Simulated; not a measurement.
**Step by step: surface energy of the SnO2(110) slab, the mean of its two faces**

This concerns the surface energy of the SnO2(110) slab, the mean of its two faces. Reaction: 6 SnO2 (rutile) → cell A.

A: a slab of SnO2 (rutile, P4₂/mnm) cut along (110), 18 atoms, rectangular cell of 3.24 × 6.83 Å (22.1 Å²), symmetry Pmmm within 0.02 Å, 9.5 Å thick under 16 Å of vacuum, in-plane vectors held at the crystal's; planes from bottom to top: (O | Sn2O2 | O) × 3; all atoms within 0.5 Å of the crystal's sites, in a cell too small to show a reconstruction; spin state with PBE: run without spin.

Setting: static, neutral cells (PAW) whose structures rest at the PBE level. The program runs with its PAW set soft_1. Other levels take these structures. The lattices are those relaxed with PBE, so at other levels the solids can be strained, which adds to the spread. A dispersion term (D3(BJ), or D4 for r2SCAN) was computed beside these levels and is taken off wherever the name lacks it. Space groups of crystals are read within 0.01 Å. The runs are scalar-relativistic, without spin-orbit coupling.

Total energies of the cells in eV, at zero smearing width. They compare only within one column; the weights balance every element.

| cell | atoms | weight | r2SCAN | PBE+D3(BJ) |
|---|---|---|---|---|
| A: SnO2(110) slab | 18 | +1 | -43053.74360 | -42954.60480 |
| SnO2 (rutile) | 6 | −3 | -14352.49346 | -14319.41903 |

r2SCAN: (-43053.74360) − 3 × (-14352.49346) = 3.7368 eV; dividing by 2 × 22.106 Å² and converting at 16.022 J/m² per eV/Å² gives 1.35 J/m².

PBE+D3(BJ): (-42954.60480) − 3 × (-14319.41903) = 3.6523 eV; dividing by 2 × 22.106 Å² and converting at 16.022 J/m² per eV/Å² gives 1.32 J/m².
